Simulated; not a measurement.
Step 2 of the relaxation of Hf interstitial in monoclinic HfO2, charge +3: positions (Å) and forces (eV/Å). All values below come from PBE, PAW (plane waves to 420 eV). 2×2×2 shifted k-points, spin-polarised from a moment of 1 μB. The relaxation began from the geometry relaxed at the charge before, with small random moves. Other starts of this defect can end lower.

```
97
Lattice="10.3230 0.0000 0.0034 0.0000 10.4240 0.0000 -1.8001 0.0000 10.5525" Properties=species:S:1:pos:R:3:forces:R:3 pbc="T T T"
Hf     1.5025     0.2364     0.6983   -0.0377    0.0840   -0.3754
Hf     0.8403     2.5572     3.7421   -0.1871    0.5848    0.4481
Hf     3.4985     2.8491     1.5304    0.2516    0.2783   -0.0344
Hf     3.0907     5.0057     4.1978   -0.3010   -0.0727   -0.0846
O     -0.5538     0.9370     4.4565    0.2273    0.1527   -0.0002
O      0.0092     1.6315     1.8730    0.3056   -0.1245    0.1761
O      1.4525     3.9674     5.1516    0.0560    0.1058    0.2308
O      1.8838     3.9134     2.5245    0.0719   -0.0094   -0.2301
O      2.3050     1.1808     2.7366   -0.4653   -0.2685   -0.3156
O      2.9807     1.4512    -0.0018   -0.0665   -0.0788   -0.0358
O      4.2115     3.4913     3.4441    0.0109   -0.0271    0.0132
O      4.6785     4.3152     0.8211    0.0006    0.0542   -0.0211
Hf     0.3288     0.2391     6.3541    0.0792    0.1057    0.3670
Hf    -0.0608     2.4526     8.9420   -0.1669    0.1691   -0.2336
Hf     2.5744     2.8429     6.8123   -0.0024    0.1485   -0.0624
Hf     2.1357     5.0031     9.4679    0.0280   -0.0010   -0.0897
O     -1.3160     0.9337     9.6714    0.0498    0.0841   -0.0962
O     -0.8573     1.7309     7.0698    0.0223    0.0231    0.0731
O      0.5412     3.9139    10.4277   -0.0971   -0.1072    0.0643
O      0.9777     3.9482     7.7831    0.0662    0.0554   -0.0618
O      1.4855     1.2578     7.9760   -0.0656   -0.0657    0.0313
O      1.8637     1.4199     5.3707   -0.1009   -0.0448   -0.2708
O      3.3077     3.4982     8.7315   -0.0232   -0.0156   -0.0087
O      3.7957     4.3216     6.0852    0.0306    0.0877    0.0104
Hf     1.2293     5.4244     1.0627    0.0530    0.0573    0.1884
Hf     0.8167     7.4790     3.7070    0.0535   -1.2390    0.2582
Hf     3.5415     8.0198     1.4971    0.1025   -0.2410   -0.2610
Hf     3.1018    10.2251     4.1385    0.8138   -0.0856    0.5117
O     -0.4285     6.1194     4.4928   -0.0602    0.0530   -0.0041
O     -0.0186     6.8820     1.8703   -0.0289    0.1714   -0.0989
O      1.2481     9.3042     4.8034   -0.2025   -0.0654   -0.4762
O      1.8788     9.0676     2.3123   -0.2602    0.2484    0.4514
O      2.3675     6.4320     2.7521    0.0276    0.0257   -0.0688
O      2.8130     6.5882     0.1096    0.0055   -0.0459   -0.0192
O      4.1944     8.6797     3.4188   -0.0678    0.1594    0.0935
O      4.6795     9.5458     0.7690   -0.0972   -0.0151    0.0530
Hf     0.3162     5.4555     6.3811   -0.0642   -0.1147   -0.0018
Hf    -0.1202     7.5885     8.9800   -0.0743   -0.1061   -0.0532
Hf     2.6246     7.9728     6.8538    0.2519    0.0559    0.0816
Hf     2.2423    10.2165     9.3403    0.2315    0.0030   -0.1142
O     -1.3225     6.1197     9.7638   -0.0049   -0.0050    0.0053
O     -0.8876     6.9392     7.1329    0.0468   -0.0200   -0.1020
O      0.6195     9.1208    10.2612    0.1483   -0.0563   -0.0388
O      1.0406     9.1391     7.6447   -0.1004    0.0106    0.0430
O      1.4814     6.4615     8.0276   -0.0394    0.0621   -0.0644
O      1.9119     6.6464     5.3732    0.0209    0.0908    0.0791
O      3.3671     8.6741     8.7132   -0.0253    0.0096    0.0207
O      3.6368     9.5749     6.0671    0.0214   -0.1899    0.1033
Hf     6.3939     0.2121     1.1469   -0.0667    0.2875   -0.1103
Hf     5.9332     2.4200     3.7604    0.0350   -0.1145   -0.0860
Hf     8.6340     2.8128     1.5643   -0.1312    0.2590   -0.0209
Hf     8.1698     4.9992     4.1954    0.0426   -0.1091    0.1005
O      4.7430     0.8999     4.5094    0.1534    0.0251    0.0111
O      5.1844     1.7056     1.8644   -0.0540   -0.0548   -0.0507
O      6.6086     3.8677     5.1790   -0.0264    0.0098   -0.0218
O      7.0388     3.9265     2.5449    0.1174    0.0707    0.0052
O      7.5060     1.2386     2.8300    0.0769    0.0280   -0.0973
O      8.0009     1.3441     0.1660   -0.0324   -0.2884    0.1421
O      9.4017     3.5162     3.4602   -0.0877    0.0602   -0.1557
O      9.8647     4.2690     0.7954   -0.0292   -0.0596    0.0546
Hf     5.4236     0.2174     6.4670   -0.2810    0.1514    0.0759
Hf     5.0390     2.4227     9.0329    0.1364   -0.1067    0.1144
Hf     7.7458     2.8356     6.8441   -0.0417    0.1640    0.0008
Hf     7.3025     4.9719     9.4702   -0.0634   -0.1398   -0.0140
O      3.9287     0.8586     9.7478   -0.1352   -0.0221   -0.0214
O      4.2614     1.7192     7.1303    0.0257    0.0140    0.0774
O      5.7076     3.8515    10.4689   -0.0221    0.1967   -0.0312
O      6.1468     3.9414     7.8197    0.0398    0.0427    0.0225
O      6.6083     1.2653     8.0802    0.0391   -0.0613   -0.0719
O      7.0174     1.3339     5.4661   -0.1164   -0.1583    0.0854
O      8.5132     3.5142     8.6980    0.0298   -0.0105    0.0143
O      8.9400     4.3278     6.0832    0.0362    0.0706    0.0217
Hf     6.4090     5.4093     1.1145   -0.0275   -0.1583   -0.0641
Hf     5.9356     7.5792     3.7505    0.0124   -0.1788   -0.0780
Hf     8.5789     7.9962     1.5253   -0.1283   -0.2906    0.1118
Hf     7.9060    10.2141     4.3746   -0.0808    0.1016   -0.4927
O      4.7598     6.1057     4.5011    0.0169    0.0152    0.0397
O      5.2021     6.9009     1.8542    0.0231    0.0143    0.0255
O      6.4414     9.0389     5.2576    0.2057    0.1547   -0.0277
O      6.9997     9.1526     2.5975   -0.1760   -0.0590   -0.1540
O      7.5341     6.4829     2.7581   -0.0193   -0.0214    0.0307
O      7.9891     6.5143     0.1233    0.0516    0.1765    0.1615
O      9.2707     8.7349     3.4261    0.6108    0.0812    0.4544
O      9.8584     9.5879     0.9466    0.2421    0.1416    0.0998
Hf     5.5256     5.4251     6.4034    0.0735   -0.1605    0.0043
Hf     5.0811     7.5603     9.0531   -0.0540   -0.0363   -0.1359
Hf     7.7076     8.0376     6.8757    0.0032   -0.2232    0.2077
Hf     7.2384    10.2253     9.4932    0.0924    0.2239   -0.2827
O      3.8514     6.0971     9.7791   -0.0379    0.0093    0.0246
O      4.3216     6.9036     7.1464    0.0473    0.0158    0.0223
O      5.7125     9.0610    10.4784    0.1361   -0.0116    0.2673
O      6.1201     9.1710     7.8678    0.0379   -0.0457   -0.0495
O      6.6580     6.4684     8.0610   -0.0833    0.0941   -0.0439
O      7.0965     6.5525     5.4151    0.0162    0.1073   -0.0810
O      8.4813     8.7297     8.7704   -0.0681    0.0505    0.1183
O      8.8687     9.5561     6.1195    0.0024   -0.0367   -0.2460
Hf     0.2415    -0.1841     2.9323   -0.9794   -0.0987   -0.0348
```

The cell's energy here lies 0.22 eV above the relaxed end, reached after 6 steps.
